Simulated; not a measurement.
Antifluorite Na₂O, treated with LC-ωPBE (PAW).

Numerical settings: plane-wave cutoff 460 eV, 8×8×8 k mesh, Fermi–Dirac smearing 0.01 eV, scalar-relativistic PAW data made under PBE.

The volume scan:

| V (Å³/atom) | E − E_lowest (meV/atom) |
|---|---|
| 13.144 | 6.82 |
| 13.490 | 1.75 |
| 13.835 | 0.00 |
| 14.105 | 0.67 |
| 14.527 | 4.90 |

Problem. Fit the third-order Birch–Murnaghan equation and give B0 and B′.

Solution. V0 = 13.863 Å³/atom, B0 = 53.5 GPa, B′ = 4.2 (fit to the energies at full precision).

Measured, for comparison: equilibrium volume per atom 14.25 Å³/atom (room temperature, no zero-point or thermal correction; as tabulated in Shukla et al. (1998), arXiv:cond-mat/9803380). Computed (rounded) less measured: equilibrium volume per atom -2.7 %.

Static lattice: no zero-point or thermal effects.

It cost about 7 core-minutes (a rough figure) of CPU time.

The program is a quantum-chemistry and plane-wave code.
